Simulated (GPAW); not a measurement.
**GPAW on TmMg3 (I4mm, 4 atoms in the cell)**

The first run did not converge. Several remedies were tried. Method: DFT LDA (Perdew-Wang 92), plane waves, GPAW PAW datasets LDA (gpaw-data 1.0.1).

Input:

```python
from ase import Atoms
from ase.units import GPa
from gpaw import GPAW

atoms = Atoms(['Tm', 'Mg', 'Mg', 'Mg'],
              cell=[[0.000000, 3.638422, 3.638422],
                    [3.638422, 0.000000, 3.638422],
                    [3.638422, 3.638422, 0.000000]],
              scaled_positions=[[0.006871, 0.006871, -0.006871],
                                [0.250000, 0.250000, 0.250000],
                                [0.750000, 0.750000, 0.750000],
                                [0.500000, 0.500000, 0.500000]],
              pbc=True)

atoms.set_initial_magnetic_moments([2.0, 0.0, 0.0, 0.0])

calc = GPAW(spinpol=True,
            mode={'name': 'pw', 'ecut': 850},
            xc='LDA',
            kpts=(3, 3, 3),
            occupations={'name': 'methfessel-paxton', 'width': 0.1, 'order': 0},
            nbands=-10,
            convergence={'density': 1e-05},
            symmetry={'symmorphic': False, 'tolerance': 0.0005},
            maxiter=100)

atoms.calc = calc

energy = atoms.get_potential_energy()
print('Energy (eV):', round(energy, 6))
forces = atoms.get_forces()
print('Forces (eV/Ang):')
print(forces.round(5))
stress = atoms.get_stress()
print('Stress (GPa, Voigt):', (stress / GPa).round(4))
```

Log, with long lists cut:

```
     iter     time        total  log10-change:  magmom
                         energy   eigst   dens
iter:   1 --:--:--   -20.624737                   +1.8411
iter:   2 --:--:--   -15.307199   -0.75  -1.39    +1.3601
iter:   3 --:--:--   -15.627137   -0.12  -1.46    +1.3679
iter:   4 --:--:--    -8.302376   -0.92  -1.02    +2.3927
iter:   5 --:--:--    -7.859127   -2.58  -1.66    +2.6999
   [... 91 lines left out ...]
iter:  97 --:--:--    -8.500342   -3.55  -1.65    +1.6933
iter:  98 --:--:--    -8.406324   -3.90  -1.65    +1.7238
iter:  99 --:--:--    -8.354636   -4.20  -1.66    +1.7407
iter: 100 --:--:--    -8.097560   -2.98  -1.66    +1.7398

Did not converge!

Here are some tips:

1) Make sure the geometry and spin-state is physically sound.
2) Use less aggressive density mixing.
3) Solve the eigenvalue problem more accurately at each scf-step.
4) Use a smoother distribution function for the occupation numbers.
5) Try adding more empty states.
6) Use enough k-points.
7) Don't let your structure optimization algorithm take too large steps.
8) Solve the Poisson equation more accurately.
9) Better initial guess for the wave functions.

See details here:

    https://gpaw.readthedocs.io/documentation/convergence.html
Traceback (most recent call last):
   [... frames left out ...]
gpaw.KohnShamConvergenceError: Did not converge!  See text output for help.
```

**Question.** Which changes of the SCF settings fix it?

**Answer.** Several could match; the one computed here: Convergence came with: occupations.name: methfessel-paxton → fermi-dirac; occupations.width: 0.1 eV → 0.2 eV; occupations.order: 0 → default. This cures the convergence only: the run started from 2 μB on Tm but ended with no net moment, although the open 4f shell of Tm should carry one. The state reached is therefore not shown to be the ground state, and its energy shouldn't be used without a comparison with a magnetic solution.

| change | ending | iterations | free energy with smearing (eV/atom) | net moment (μB/atom) |
|---|---|---|---|---|
| mixer.backend: default → broyden | not converged | 100 | – | – |
| eigensolver: default → {name: davidson, niter: 5} | not converged | 100 | – | – |
| mixer.beta: default → 0.05; mixer.weight: default → 200 | not converged | 100 | – | – |
| mixer.beta: default → 0.05; mixer.weight: default → 1 | not converged | 100 | – | – |
| occupations.name: methfessel-paxton → fermi-dirac; occupations.width: 0.1 eV → 0.2 eV; occupations.order: 0 → default | converged | 32 | -2.0966 | 0.00 |

The starting cell comes from a database of computed structures (which also holds hypothetical and non-ambient phases and stackings), without a prior relaxation at this level. Its lattice was rescaled by up to half a per cent. One atom was moved a little off its site on purpose.
